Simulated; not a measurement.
Start of a relaxation of rock-salt TaC (1 1 1) on wurtzite ZnO (1 0 0) (film strained to the substrate, started from cuts of the bulks and a machine-learned relaxation; slabs Zn10O10 and C8Ta8, which can lie off the formulas), prepared with a machine-learned potential:

```yaml
crystal:
  lattice:
    - [5.29379, 0.00000, -0.04480]
    - [0.00000, 3.27949, 0.05966]
    - [-1.55512, 0.50855, 25.82565]
  atoms:
    - { symbol: Zn, position: [0.43243, 0.35198, 0.03803] }
    - { symbol: Zn, position: [0.97548, 0.30912, 0.10803] }
    - { symbol: O, position: [0.82172, 0.37278, 0.03636] }
    - { symbol: O, position: [0.35376, 0.30766, 0.11348] }
    - { symbol: Zn, position: [0.49636, 0.79704, 0.14817] }
    - { symbol: Zn, position: [0.02642, 0.77598, 0.22027] }
    - { symbol: O, position: [0.87439, 0.79911, 0.14676] }
    - { symbol: O, position: [0.40632, 0.77597, 0.22214] }
    - { symbol: Zn, position: [0.54184, 0.26496, 0.25903] }
    - { symbol: Zn, position: [0.06784, 0.24606, 0.33158] }
    - { symbol: O, position: [0.92084, 0.26478, 0.25789] }
    - { symbol: O, position: [0.44735, 0.24944, 0.33261] }
    - { symbol: Zn, position: [0.58128, 0.73918, 0.36943] }
    - { symbol: Zn, position: [0.10351, 0.69478, 0.44288] }
    - { symbol: O, position: [0.96019, 0.73433, 0.36893] }
    - { symbol: O, position: [0.48217, 0.70981, 0.44279] }
    - { symbol: Zn, position: [0.61322, 0.19914, 0.48007] }
    - { symbol: Zn, position: [0.12403, 0.08384, 0.55371] }
    - { symbol: O, position: [0.99121, 0.18230, 0.47949] }
    - { symbol: O, position: [0.51102, 0.18944, 0.55187] }
    - { symbol: C, position: [0.12059, 0.53123, 0.60602] }
    - { symbol: C, position: [0.88499, 0.73865, 0.61048] }
    - { symbol: C, position: [0.02977, 0.50222, 0.71601] }
    - { symbol: C, position: [0.53117, 0.01848, 0.70462] }
    - { symbol: C, position: [0.73634, 0.47324, 0.81176] }
    - { symbol: C, position: [0.23991, 0.97696, 0.81061] }
    - { symbol: C, position: [0.45391, 0.43522, 0.91188] }
    - { symbol: C, position: [0.94512, 0.93678, 0.91290] }
    - { symbol: Ta, position: [0.16414, 0.02418, 0.66838] }
    - { symbol: Ta, position: [0.63252, 0.22640, 0.62263] }
    - { symbol: Ta, position: [0.87396, 0.99459, 0.75829] }
    - { symbol: Ta, position: [0.39357, 0.50642, 0.75891] }
    - { symbol: Ta, position: [0.59321, 0.95694, 0.86016] }
    - { symbol: Ta, position: [0.09406, 0.45666, 0.85901] }
    - { symbol: Ta, position: [0.30112, 0.91967, 0.95337] }
    - { symbol: Ta, position: [0.80878, 0.41930, 0.96010] }
```

Level of theory: PBE (plane waves to 420 eV, PAW). Scalar-relativistic, without spin–orbit coupling; the runs are not spin-polarised. Its k-point mesh 6×9×1, Fermi–Dirac width 0.05 eV.

Held fixed: cell quantities a, b, gamma; free forces relaxed under 0.04 eV/Å.

### Question
What does it relax into, and how much energy is released?

### Answer
The energy falls by 1.091 eV, and the end has space group P1.

```yaml
crystal:
  lattice:
    - [5.29347, 0.00070, -0.07383]
    - [0.00045, 3.27852, 0.09950]
    - [-1.69623, 0.82119, 25.86558]
  atoms:
    - { symbol: Zn, position: [0.42184, 0.38185, 0.03864] }
    - { symbol: Zn, position: [0.98853, 0.34467, 0.10980] }
    - { symbol: O, position: [0.84759, 0.38211, 0.03712] }
    - { symbol: O, position: [0.37047, 0.34365, 0.11218] }
    - { symbol: Zn, position: [0.50918, 0.82594, 0.14831] }
    - { symbol: Zn, position: [0.03590, 0.78903, 0.22054] }
    - { symbol: O, position: [0.88637, 0.82655, 0.14689] }
    - { symbol: O, position: [0.41510, 0.78856, 0.22129] }
    - { symbol: Zn, position: [0.55061, 0.27063, 0.25789] }
    - { symbol: Zn, position: [0.07923, 0.23383, 0.33069] }
    - { symbol: O, position: [0.92948, 0.27097, 0.25739] }
    - { symbol: O, position: [0.45855, 0.23339, 0.33137] }
    - { symbol: Zn, position: [0.59432, 0.71565, 0.36766] }
    - { symbol: Zn, position: [0.12460, 0.67889, 0.44075] }
    - { symbol: O, position: [0.97349, 0.71562, 0.36786] }
    - { symbol: O, position: [0.50344, 0.67821, 0.44157] }
    - { symbol: Zn, position: [0.63921, 0.16076, 0.47745] }
    - { symbol: Zn, position: [0.15258, 0.12223, 0.55070] }
    - { symbol: O, position: [0.01714, 0.16056, 0.47794] }
    - { symbol: O, position: [0.54186, 0.12269, 0.55008] }
    - { symbol: C, position: [0.09789, 0.59914, 0.59771] }
    - { symbol: C, position: [0.87674, 0.58578, 0.62473] }
    - { symbol: C, position: [0.01232, 0.54104, 0.71568] }
    - { symbol: C, position: [0.50066, 0.04462, 0.70838] }
    - { symbol: C, position: [0.71987, 0.49385, 0.81143] }
    - { symbol: C, position: [0.21882, 0.99422, 0.81074] }
    - { symbol: C, position: [0.43799, 0.44488, 0.91099] }
    - { symbol: C, position: [0.92961, 0.94360, 0.91361] }
    - { symbol: Ta, position: [0.13441, 0.06493, 0.66704] }
    - { symbol: Ta, position: [0.60512, 0.08670, 0.62283] }
    - { symbol: Ta, position: [0.85588, 0.02006, 0.75848] }
    - { symbol: Ta, position: [0.36870, 0.51917, 0.76024] }
    - { symbol: Ta, position: [0.57855, 0.96881, 0.86213] }
    - { symbol: Ta, position: [0.07321, 0.46932, 0.86101] }
    - { symbol: Ta, position: [0.29305, 0.92398, 0.95346] }
    - { symbol: Ta, position: [0.79217, 0.41874, 0.96408] }
```
